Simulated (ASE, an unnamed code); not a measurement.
One thermal frame of FeAl (CsCl type), cell Al27Fe27, started from the crystal [in the CHGNet run: it stayed crystalline; mean temperature 1183 K (target 1180 K); density 5.40 g/cm³, volume +3 % from the start crystal's], 1180 K, computed in the unnamed code (plane waves, PAW) at several levels on the same positions and k-sampling (one point, (1/4, 1/4, 1/4)); no spin polarisation or spin-orbit coupling.

The frame comes from MD with CHGNet (ASE). The base level is PBE (cutoff 420 eV), whose static pressure on this k-sampling is -4.8 GPa. On the run's last frame a denser k-mesh moved the forces by 0.043 eV/Å rms, the static pressure by -0.16 GPa and the free energy by -6 meV/atom, which is about how far such values are converged. That check is the base level's. Differences between levels on one k-sampling err less than the absolute values. Cutoffs of the other levels: 500 eV for r2SCAN, the files' default (420 eV for most) otherwise. Volume per atom 12.74 Å³.

| level | static pressure less the base's (GPa) | rms force change from the base (eV/Å) | cost |
|---|---|---|---|
| PBE | 0 | 0 | (base) |
| r2SCAN | ___ | 0.07 | roughly 4 core-minutes |

**Question.** Fill in the missing entries.

**Answer.** 
- r2SCAN, static pressure less the base's (GPa): -4.9

The unnamed code is a first-principles code.
